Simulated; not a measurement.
The parent structure is Ta in the bcc (W type) structure (space group Im-3m, No. 229; a = 3.320 Å; relaxed with 0.1 eV smearing). Axes: x, y, z lie along the cube axes.

Calculations: PBE (PAW, without spin-orbit coupling).

One thing is altered: uniaxial strain ε_zz = −1.50 %, all other strain components held at zero, atoms relaxed at fixed cell.

Task: Predict the stress tensor and what it implies for the stiffness.

Result: Stress of the strained cell less that of the base (GPa, compression positive):
```
    2.5     0.0     0.0
    0.0     2.5     0.0
    0.0     0.0     4.1
```

Then −Δσ_ii/ε with ε = -0.0150 gives secant stiffness values (nonlinear terms included at this strain): C33 ≈ 275 GPa, C13 ≈ 166 GPa and C23 ≈ 166 GPa.

No phonon test of stability was made. The final runs are not spin-polarised.
